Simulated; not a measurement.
Functionals compared on the (001) surface of rutile GeO2 in its 1x1 cell (cut with top plane Ge + 2 O, bottom plane Ge + 2 O), outermost plane spacing 1.45 Å in the ideal cut, in the program (plane waves, PAW). The structure was relaxed with PBE; the other rows are single points on it, each with its references at the same level. Cutoff 420 eV (500 eV for r2SCAN). Ionisation potential less electron affinity is the bulk band gap; PBE's edges come from a band calculation, the others move with the bulk's levels on the slab's mesh. HSE06 used the coarser mesh 4x4x1.

Set-up: 27 atoms, Ge9O18, 11.6 Å thick at the start; mesh 6x6x1; 0.025 eV smearing; dipole correction on; all atoms relaxed; symmetry of the start imposed; no spin, no spin-orbit, no U. These notes are the PBE run's.

A dash marks a value that is undefined for that row or was read on another mesh.

| functional | surface energy (J/m²) | ionisation potential (eV) | electron affinity (eV) | gap of the slab on its k-mesh (eV) | highest filled level below the top vacuum level (eV) | rough cost of the single point |
|---|---|---|---|---|---|---|
| PBE | 1.94 | 6.79 | 5.56 | 0.53 | 6.93 | – |
| LDA | 2.60 | 7.10 | 5.98 | 0.41 | 7.25 | about 50 core-seconds (a rough figure) |
| PBEsol | 2.28 | 6.81 | 5.65 | 0.48 | 6.95 | roughly 50 core-seconds |
| RPBE | 1.64 | 6.66 | 5.36 | 0.61 | 6.80 | roughly 70 core-seconds |
| r2SCAN | [?] | [?] | [?] | [?] | [?] | around 2.4 core-minutes (rough) |
| HSE06 | 2.32 | 8.08 | 4.99 | – | – | roughly 12 core-minutes |

**Question.** Complete the blanks.

**Answer.** 
- r2SCAN, surface energy (J/m²): 2.43
- r2SCAN, ionisation potential (eV): 7.21
- r2SCAN, electron affinity (eV): 5.31
- r2SCAN, gap of the slab on its k-mesh (eV): 1.08
- r2SCAN, highest filled level below the top vacuum level (eV): 7.35

The program is a quantum-chemistry and plane-wave code.
